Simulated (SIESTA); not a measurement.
Relaxation of cell and atoms of Pt₃Ti (P1, 4 atoms in the cell) at several settings

```
CELL_PARAMETERS angstrom
      3.92000     0.00000     0.00000
      0.00000     3.92000     0.00000
      0.00000     0.00000     3.92000
ATOMIC_POSITIONS crystal
  Ti 0.99722 0.00191 0.00007
  Pt 0.00121 0.50676 0.50575
  Pt 0.49290 0.99605 0.48934
  Pt 0.50867 0.49528 0.00484
```

Base: GGA PBE, numerical atomic orbitals DZP, PseudoDojo PBE standard norm-conserving potentials (rewritten from UPF to PSML) in SIESTA 5.4.2. Its settings: XC.functional = GGA; XC.authors = PBE; potentials = PseudoDojo PBE standard; PAO.BasisSize = DZP; PAO.EnergyShift = 0.01 Ry; MeshCutoff = 300 Ry; kgrid.MonkhorstPack = 7 7 7; OccupationFunction = MP; OccupationMPOrder = 0; ElectronicTemperature = 272 meV; MaxSCFIterations = 150; SCF.Mixer.Method = Broyden; SCF.Mixer.Weight = 0.1; SCF.Mixer.History = 6; SCF.DM.Tolerance = 1.0E-04. Starting volume 15.06 Å³ per atom.

Each line gives the change from the base single point and the result:

- MD.TypeOfRun: default → Broyden; MD.Steps: default → 40; MD.MaxForceTol: default → 0.02 eV/Ang; MD.VariableCell: default → true; MD.MaxStressTol: default → 0.05 GPa; Target.Pressure: default → -2 GPa: pressure -2.01 GPa; largest force (vector length) 0.015 eV/Å; final cell a = b = c = 3.943 Å, α = β = 90.00°, γ = 89.99°; final volume per atom 15.33 Å³; relaxation steps 7; free energy against the base single point -8.4 meV/atom.
- MD.TypeOfRun: default → Broyden; MD.Steps: default → 40; MD.MaxForceTol: default → 0.02 eV/Ang; MD.VariableCell: default → true; MD.MaxStressTol: default → 0.05 GPa: pressure 0.03 GPa; largest force (vector length) 0.010 eV/Å; final cell a = c = 3.9312 Å, b = 3.9315 Å, α = β = γ = 90.00°; final volume per atom 15.19 Å³; relaxation steps 7; free energy against the base single point -9.3 meV/atom.
- MeshCutoff: 300 Ry → 180 Ry; MD.TypeOfRun: default → Broyden; MD.Steps: default → 40; MD.MaxForceTol: default → 0.02 eV/Ang; MD.VariableCell: default → true; MD.MaxStressTol: default → 0.05 GPa: pressure 0.00 GPa; largest force (vector length) 0.007 eV/Å; final cell a = 3.9359 Å, b = 3.9364 Å, c = 3.9358 Å, α = 90.00°, β = 90.01°, γ = 90.00°; final volume per atom 15.24 Å³; relaxation steps 8; free energy against the base single point (at 300 Ry) -12.3 meV/atom, which includes the shift of the total energy from the coarser mesh and so isn't the relaxation energy alone.

The starting cell has typed, rounded lattice constants, without a prior relaxation at this level. Its atoms were displaced at random from the sites of space group no. 221. Spin polarisation is off. Values carry the incompleteness of an atom-centred basis.
